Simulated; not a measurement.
Starting structure for the (100) surface of cubic BaZrO3 in its 1x1 cell (cut with top plane Ba + O, bottom plane 2 O + Zr), relaxed from an ideal cut (the real face may reconstruct), with unlike faces, outermost plane spacing 2.11 Å in the ideal cut, from a spin-polarised start.

```yaml
crystal:
  lattice:
    - [4.22727, 0.00000, 0.00000]
    - [0.00000, 4.22727, 0.00000]
    - [0.00000, 0.00000, 27.00000]
  atoms:
    - { symbol: O, position: [0.00000, 0.50000, 0.30429] }
    - { symbol: O, position: [0.50000, 0.00000, 0.30429] }
    - { symbol: Zr, position: [0.50000, 0.50000, 0.30429] }
    - { symbol: Ba, position: [0.00000, 0.00000, 0.38258] }
    - { symbol: O, position: [0.50000, 0.50000, 0.38258] }
    - { symbol: O, position: [0.00000, 0.50000, 0.46086] }
    - { symbol: O, position: [0.50000, 0.00000, 0.46086] }
    - { symbol: Zr, position: [0.50000, 0.50000, 0.46086] }
    - { symbol: Ba, position: [0.00000, 0.00000, 0.53914] }
    - { symbol: O, position: [0.50000, 0.50000, 0.53914] }
    - { symbol: O, position: [0.00000, 0.50000, 0.61742] }
    - { symbol: O, position: [0.50000, 0.00000, 0.61742] }
    - { symbol: Zr, position: [0.50000, 0.50000, 0.61742] }
    - { symbol: Ba, position: [0.00000, 0.00000, 0.69571] }
    - { symbol: O, position: [0.50000, 0.50000, 0.69571] }
```

These are PBE (plane waves to 420 eV, PAW) values and carry that method's errors.

Slab: 15 atoms, Ba3O9Zr3, 10.6 Å thick at the start; k 6x6x1, smearing 0.025 eV, dipole-corrected; all atoms relaxed; start symmetry kept, larger cells not searched; spin-polarised from one start with parallel moments (other orders not tried), no spin-orbit, no U.

Q: Which atoms move most when this structure relaxes, how far, and what energy is gained?

A: the energy falls by 0.28 eV. The run ends with a moment of 0.0 μB a cell. Moves over a fifth of the largest (Å, atoms counted from 1):

```
atom    Δx    Δy     Δz
----  ----  ----  -----
Ba14  0.00  0.00  -0.17
Ba4   0.00  0.00  -0.13
Zr3   0.00  0.00   0.11
O1    0.00  0.00   0.07
O2    0.00  0.00   0.07
Ba9   0.00  0.00  -0.06
Zr13  0.00  0.00   0.06
```

Path of the relaxation:

| step | E − E_final (eV) | largest force component (eV/Å) |
|---|---|---|
| 1 | 0.278 | 1.638 |
| 2 | 0.086 | 1.223 |
| 4 | 0.003 | 0.168 |
| 5 | 0.000 | 0.013 |
| 6 | 0.000 | 0.013 |
